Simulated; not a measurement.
ZnS (P6₃mc, No. 186, 16 atoms in the cell; start COD 9000086; 8H polytype, a stacking variant between zincblende and wurtzite): smallest direct gap on the k points sampled by level of theory

No measured gap is given here.

```json
[
 {"level (code)": "LDA", "value (eV)": "1.88", "cell (Å³/atom)": "19.71"},
 {"level (code)": "PBE", "value (eV)": "2.13", "cell (Å³/atom)": "19.71"},
 {"level (code)": "PBEsol", "value (eV)": "2.00", "cell (Å³/atom)": "19.71"},
 {"level (code)": "r²SCAN", "value (eV)": "2.69", "cell (Å³/atom)": "19.71"},
 {"level (code)": "r²SCAN+rVV10", "value (eV)": "2.72", "cell (Å³/atom)": "19.34"}
]
```

Computed values are for a static lattice.  Values are at the measured cell; r²SCAN+rVV10 at the level's own equilibrium cell. Cutoffs differ between the levels. The program's density-functional and Hartree–Fock values are scalar-relativistic unless marked +SOC, with PAW data made under PBE.

The program is an electronic-structure code.
